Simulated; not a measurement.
Step 3 of the relaxation of P on the Si site + O vacancy in alpha cristobalite, charge +1: positions (Å) and forces (eV/Å). Method: PBE, PAW (plane waves to 420 eV). 2×2×2 shifted k-points, no spin polarisation. The relaxation began from host sites, with small random moves.

```
95
Lattice="10.1661 0.0000 0.0000 0.0000 10.1661 0.0000 0.0000 0.0000 14.1976" Properties=species:S:1:pos:R:3:forces:R:3 pbc="T T T"
P      1.1413     3.6761     1.5663   -0.5064    0.9960    0.9817
Si     1.4608     1.4776     0.0913   -0.1398   -0.1645    0.0312
Si     3.6247     3.5591     3.5236    0.0543   -0.0875    0.1772
Si     4.0444     1.0371     5.3358   -0.0006    0.1413   -0.1364
O      0.4864     1.2300     5.8578   -0.0129   -0.0181   -0.0484
O      1.1643     0.4554     1.2976    0.2562   -0.2565   -0.0504
O      2.0896     3.6570     2.8338   -0.0320   -0.3535   -0.2205
O      3.0212     1.3312     6.5557   -0.0279    0.0396   -0.0414
O      3.7976     2.0515     4.0643   -0.1785   -0.1228    0.1052
O      3.8256     4.6056     4.7302   -0.3588    0.1572    0.1054
O      4.6319     3.8769     2.3136    0.3666    0.0510   -0.2549
Si     1.0331     4.0605     8.8629    0.0712   -0.0403    0.0012
Si     1.4968     1.5104     7.1010    0.0403    0.0138   -0.0155
Si     3.5735     3.6322    10.6293   -0.0198    0.0300    0.0226
Si     4.0081     1.1188    12.4339   -0.2385   -0.3200    0.0572
O      0.4188     1.3233    13.0844   -0.2427    0.4624   -0.1026
O      1.2327     0.4991     8.3389    0.0253   -0.0315    0.0175
O      1.3187     3.0358     7.6323   -0.0293    0.0401    0.0214
O      2.0469     3.8128    10.1121   -0.0217   -0.0144   -0.0164
O      2.9483     1.4027    13.6984    0.3622    0.3228    0.0476
O      3.7252     2.1136    11.2020   -0.0608    0.0814   -0.0306
O      3.8580     4.6382    11.8751    0.0567   -0.0111   -0.0506
O      4.5911     3.8685     9.3920    0.0369   -0.0634    0.0223
Si     1.0254     9.0414     1.8209   -0.1190    0.1712   -0.0989
Si     1.4897     6.4539     0.0131    0.1865    0.3047   -0.1995
Si     3.5884     8.6697     3.5604    0.1099   -0.0273    0.0674
Si     4.0159     6.1272     5.3201    0.1099   -0.0814   -0.0006
O      0.4748     6.3210     5.8412   -0.0202    0.0004    0.0300
O      1.2138     5.2235     1.1340    0.2289   -0.4735   -0.4977
O      1.2978     7.9568     0.6225   -0.0455   -0.1251    0.4636
O      2.0509     8.8308     3.0444    0.0872    0.0568    0.0163
O      3.0007     6.3903     6.5518   -0.0341   -0.0148   -0.0105
O      3.7640     7.1452     4.0821   -0.0139   -0.0315   -0.0675
O      3.8682     9.6857     4.7914   -0.0959   -0.0268   -0.0028
O      4.5872     8.9496     2.3109   -0.0773    0.0038   -0.0648
Si     1.0609     9.1426     8.8781   -0.0006   -0.0040    0.0352
Si     1.4795     6.5953     7.0933    0.0123    0.0317   -0.0138
Si     3.5923     8.7195    10.6776    0.0772    0.0648   -0.0432
Si     4.0465     6.1515    12.4323   -0.0860   -0.0933   -0.1011
O      0.4858     6.2751    12.9735   -0.3648   -0.1295   -0.1464
O      1.2087     5.5822     8.3294   -0.0530   -0.0106   -0.0032
O      1.3166     8.1181     7.6406    0.0155   -0.0180   -0.0063
O      2.0752     8.8941    10.1272   -0.0258   -0.0181   -0.0546
O      3.0036     6.3279    13.6792    0.2231   -0.0162    0.1866
O      3.7662     7.2002    11.2311   -0.0663    0.0385    0.1144
O      3.8323     9.7524    11.9280   -0.1422   -0.0686   -0.0643
O      4.6233     8.9600     9.4441    0.0979    0.0294    0.0424
Si     6.1592     4.0683     1.7792    0.2114    0.0378   -0.0979
Si     6.5426     1.5288     0.0228   -0.0215   -0.1060   -0.0466
Si     8.7689     3.5456     3.4808   -0.4570   -0.2047    0.4727
Si     9.1326     1.0370     5.3188    0.0370   -0.0173    0.1784
O      5.5659     1.2246     5.8509    0.1204    0.0052    0.0650
O      6.2752     0.5036     1.2511    0.0020    0.0275    0.0161
O      6.3914     3.0524     0.5430   -0.0574    0.0625   -0.0438
O      7.2487     3.7737     2.9582    0.0868    0.0625   -0.2771
O      8.1079     1.3230     6.5418   -0.0322    0.0591   -0.0173
O      8.8997     2.0463     4.0610    0.0558   -0.0984   -0.1775
O      9.0309     4.5777     4.6976    0.2985    0.2973   -0.1874
O      9.8397     3.6493     2.1908    0.3361   -0.2660   -0.3622
Si     6.1213     4.0297     8.8605   -0.0440    0.0336   -0.0486
Si     6.5869     1.4901     7.0918   -0.0550   -0.0398    0.0072
Si     8.6593     3.6222    10.6378   -0.0392    0.0125   -0.0868
Si     9.0720     1.1066    12.4422    0.0468   -0.3129    0.0791
O      5.5137     1.2840    12.9872    0.0629    0.0779    0.1549
O      6.3228     0.4685     8.3268    0.0201   -0.0234   -0.0594
O      6.3899     3.0124     7.6232    0.0257   -0.0108    0.0582
O      7.1346     3.7721    10.1047    0.0037   -0.0188    0.0492
O      8.0616     1.3616    13.6785    0.0195   -0.0523   -0.0138
O      8.8452     2.1056    11.2026    0.0844    0.0945   -0.0625
O      8.9303     4.6334    11.8807   -0.0085    0.0626    0.0327
O      9.6773     3.8802     9.4025   -0.0378   -0.0398    0.0125
Si     6.1124     9.1400     1.7809   -0.0226   -0.0127    0.0419
Si     6.5850     6.6097     0.0092    0.0158    0.0507   -0.0600
Si     8.6362     8.6636     3.5658    0.0588   -0.0498   -0.0121
Si     9.1282     6.1028     5.2904   -0.0232    0.1336    0.1952
O      5.5374     6.2855     5.8590    0.0582   -0.0196   -0.0259
O      6.3374     5.5886     1.2494   -0.0845    0.0127    0.1010
O      6.4029     8.1333     0.5420    0.0011   -0.0486   -0.0565
O      7.1211     8.8601     3.0216    0.0319    0.0545    0.0348
O      8.0934     6.3485     6.5229   -0.0423   -0.1501   -0.1130
O      8.8297     7.1367     4.0750   -0.0596   -0.1268   -0.0380
O      8.9357     9.6797     4.7912    0.0162    0.0266    0.0118
O      9.6685     8.9052     2.3288   -0.0744    0.0240   -0.1026
Si     6.1467     9.1140     8.8781   -0.0634   -0.0384    0.0081
Si     6.5767     6.5568     7.0852   -0.0438    0.1291   -0.0095
Si     8.6913     8.7119    10.6624   -0.1029    0.1080   -0.0045
Si     9.1186     6.1525    12.4257   -0.1228   -0.0518   -0.1649
O      5.5611     6.3376    12.9762    0.0092   -0.0297    0.0944
O      6.2993     5.5486     8.3216    0.0517   -0.0156    0.0601
O      6.4075     8.0800     7.6429    0.0191    0.0035    0.0534
O      7.1668     8.8723    10.1248   -0.0096   -0.0023   -0.0453
O      8.1052     6.4204    13.6648    0.0759    0.0263    0.0611
O      8.8750     7.1918    11.2069    0.1023   -0.0290    0.1171
O      8.9473     9.7467    11.9061    0.1286   -0.0393    0.0049
O      9.7066     8.9799     9.4291    0.0191   -0.0137    0.0007
```

The cell's energy here lies 0.58 eV above the relaxed end, reached after 9 steps.
